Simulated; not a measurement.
A set of related cells and their band gap.

Cell A: C (diamond, Fd-3m), 2 atoms in the cell, k-point mesh 16×16×16 on the run's own vectors.
```yaml
crystal:
  lattice:
    - [0.00000, 1.77853, 1.77853]
    - [1.77853, 0.00000, 1.77853]
    - [1.77853, 1.77853, 0.00000]
  atoms:
    - { symbol: C, position: [0.00000, 0.00000, 0.00000] }
    - { symbol: C, position: [0.25000, 0.25000, 0.25000] }
```

Cell B: C (graphite, P6₃/mmc), 4 atoms in the cell, k-point mesh 18×18×6 on the run's own vectors.
```yaml
crystal:
  lattice:
    - [2.46493, 0.00000, 0.00000]
    - [-1.23246, 2.13469, 0.00000]
    - [0.00000, 0.00000, 6.73092]
  atoms:
    - { symbol: C, position: [0.00000, 0.00000, 0.25000] }
    - { symbol: C, position: [0.00000, 0.00000, 0.75000] }
    - { symbol: C, position: [0.33333, 0.66667, 0.25000] }
    - { symbol: C, position: [0.66667, 0.33333, 0.75000] }
```

Computed with an electronic-structure code (plane waves, PAW), its PAW set soft_1, cutoff 420 eV, 500 eV for r2SCAN. The structures are at rest with PBE+D3(BJ); other levels are single points on them. HSE06 runs on coarser k-point meshes, its gaps mended by the PBE difference between the two meshes. Some cells are metallic or hold partly filled levels, where a hybrid on a coarse mesh is less sure. Neutral cells; Fermi-Dirac smearing of at most 0.05 eV in the solids, energies taken to zero width. The lattices are those relaxed with PBE+D3(BJ), so at other levels the solids can be strained, which adds to the spread. A dispersion term ran beside these levels; it doesn't touch the electrons. Gaps are highest filled to lowest empty Kohn-Sham level on the run's k-point mesh, states of defects and surfaces included; edges off the mesh make the true gap smaller, and under 0.08 eV counts as none.

**Question.** Predict the band gap (eV) of each cell with HSE06.

**Answer.** 
| cell | HSE06 |
|---|---|
| A | 5.30 |
| B | none |

With HSE06 the value of A exceeds that of B by 5.3 eV.

**Question.** Does the picture change with the functional?

**Answer.** 
```
system              PBE           r2SCAN
------  ---------------  ---------------
A       4.16 (indirect)  4.37 (indirect)
B                  none             none
```

With PBE the value of A exceeds that of B by 4.16 eV. With r2SCAN the value of A exceeds that of B by 4.37 eV.

The program is an electronic-structure code.
